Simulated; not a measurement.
All values below come from PBE (plane waves to 420 eV, PAW).

Plane-averaged electrostatic potential energy along the normal, in eV from the Fermi level, for H on the 1x1 (0001) surface of hcp Y, one in a 1x1 cell, started at the site 'hollow Y-Y-Y over Y at depth 2.8 Å':

```json
[
 {"z (Å)": "5.54", "V (eV)": "3.33"},
 {"z (Å)": "5.83", "V (eV)": "3.32"},
 {"z (Å)": "6.12", "V (eV)": "3.31"},
 {"z (Å)": "6.42", "V (eV)": "3.28"},
 {"z (Å)": "6.71", "V (eV)": "3.23"},
 {"z (Å)": "7.00", "V (eV)": "3.15"},
 {"z (Å)": "7.29", "V (eV)": "3.01"},
 {"z (Å)": "7.58", "V (eV)": "2.76"},
 {"z (Å)": "7.88", "V (eV)": "2.34"},
 {"z (Å)": "8.17", "V (eV)": "1.62"},
 {"z (Å)": "8.46", "V (eV)": "0.45"},
 {"z (Å)": "8.75", "V (eV)": "-1.50"},
 {"z (Å)": "9.04", "V (eV)": "-5.31"},
 {"z (Å)": "9.33", "V (eV)": "-10.01"},
 {"z (Å)": "9.62", "V (eV)": "-12.87"},
 {"z (Å)": "9.92", "V (eV)": "-12.81"},
 {"z (Å)": "10.21", "V (eV)": "-9.82"},
 {"z (Å)": "10.50", "V (eV)": "-4.91"},
 {"z (Å)": "10.79", "V (eV)": "-0.93"},
 {"z (Å)": "11.08", "V (eV)": "0.51"},
 {"z (Å)": "11.38", "V (eV)": "0.17"},
 {"z (Å)": "11.67", "V (eV)": "-2.21"},
 {"z (Å)": "11.96", "V (eV)": "-6.91"},
 {"z (Å)": "12.25", "V (eV)": "-11.10"},
 {"z (Å)": "12.54", "V (eV)": "-12.74"},
 {"z (Å)": "12.83", "V (eV)": "-11.36"},
 {"z (Å)": "13.12", "V (eV)": "-7.33"},
 {"z (Å)": "13.42", "V (eV)": "-2.57"},
 {"z (Å)": "13.71", "V (eV)": "0.06"},
 {"z (Å)": "14.00", "V (eV)": "0.74"},
 {"z (Å)": "14.29", "V (eV)": "-0.11"},
 {"z (Å)": "14.58", "V (eV)": "-3.07"},
 {"z (Å)": "14.88", "V (eV)": "-7.97"},
 {"z (Å)": "15.17", "V (eV)": "-11.80"},
 {"z (Å)": "15.46", "V (eV)": "-12.87"},
 {"z (Å)": "15.75", "V (eV)": "-10.87"},
 {"z (Å)": "16.04", "V (eV)": "-6.38"},
 {"z (Å)": "16.33", "V (eV)": "-1.68"},
 {"z (Å)": "16.62", "V (eV)": "0.67"},
 {"z (Å)": "16.92", "V (eV)": "1.23"},
 {"z (Å)": "17.21", "V (eV)": "0.24"},
 {"z (Å)": "17.50", "V (eV)": "-2.79"},
 {"z (Å)": "17.79", "V (eV)": "-7.80"},
 {"z (Å)": "18.08", "V (eV)": "-11.84"},
 {"z (Å)": "18.38", "V (eV)": "-13.16"},
 {"z (Å)": "18.67", "V (eV)": "-11.50"},
 {"z (Å)": "18.96", "V (eV)": "-7.75"},
 {"z (Å)": "19.25", "V (eV)": "-4.37"},
 {"z (Å)": "19.54", "V (eV)": "-1.08"},
 {"z (Å)": "19.83", "V (eV)": "1.40"},
 {"z (Å)": "20.12", "V (eV)": "2.49"},
 {"z (Å)": "20.42", "V (eV)": "3.03"},
 {"z (Å)": "20.71", "V (eV)": "3.29"},
 {"z (Å)": "21.00", "V (eV)": "3.42"},
 {"z (Å)": "21.29", "V (eV)": "3.48"},
 {"z (Å)": "21.58", "V (eV)": "3.51"},
 {"z (Å)": "21.88", "V (eV)": "3.53"},
 {"z (Å)": "22.17", "V (eV)": "3.54"},
 {"z (Å)": "22.46", "V (eV)": "3.54"},
 {"z (Å)": "22.75", "V (eV)": "3.54"},
 {"z (Å)": "23.04", "V (eV)": "3.55"},
 {"z (Å)": "23.33", "V (eV)": "3.55"},
 {"z (Å)": "23.62", "V (eV)": "3.55"}
]
```

Model: 5-atom slab, 8.4 Å thick at the start under the adsorbate (thin: gaps and levels are the slab's own), 10x10x1 mesh, Fermi-Dirac 0.1 eV, dipole correction, 2 atoms held, the rest relaxed; held to the start's symmetry, so lower structures may exist; no spin, no spin-orbit, no U, no dispersion correction. At the end it is bonded to 3 Y. In PBE it is, or lies within 0.03 eV of, the lowest of the starts that converged.

The vacuum level lies 3.55 eV above the Fermi level over the top face and 3.34 eV above it under the bottom face.
